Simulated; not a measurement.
Base system: BeTe in the zinc blende structure (space group F-43m, No. 216; a = 5.664 Å). Axes: x, y, z lie along the cube axes.

(Cell as relaxed with PBE.)

Levels (PAW): PBE (420 eV, no spin-orbit coupling); r2SCAN (500 eV, no SOC).

Each level relaxes its own structure.

```csv
base,PBE,r2SCAN
volume per atom,22.71 Å³,22.63 Å³
lattice parameter a,5.664 Å,5.657 Å
band gap,2.03 eV,2.38 eV
```

Modification: uniaxial strain ε_xx = +1.09 %, all other strain components held at zero; the atoms relax in the strained cell.

| quantity | PBE | r2SCAN |
|---|---|---|
| energy relative to the base (free energy F) | +0.8 meV/atom | (withheld) |
| shift of the gap caused by the change | -0.02 eV | (withheld) |
| electron mass | 1.9 mₑ along k, 0.26 mₑ across (at X) | (withheld) |
| band gap | 2.01 eV | (withheld) |

Task: What does r2SCAN give?

Result: 
- energy relative to the base (free energy F), r2SCAN: +0.8 meV/atom
- shift of the gap caused by the change, r2SCAN: -0.02 eV
- electron mass, r2SCAN: 2.2 mₑ along k, 0.25 mₑ across (at X)
- band gap, r2SCAN: 2.36 eV

PBE's band gap lies 0.345 eV below r2SCAN's; the two agree on the energy relative to the base and shift of the gap caused by the change. Neither level is exact; r2SCAN is the comparison here, not a measurement.

With Te present, leaving out spin-orbit coupling can change the band edges. Effective masses come from finite differences of ±0.01 Å⁻¹. Along k means along the line from Γ to the band edge. Whether these cells are dynamically stable was not tested.
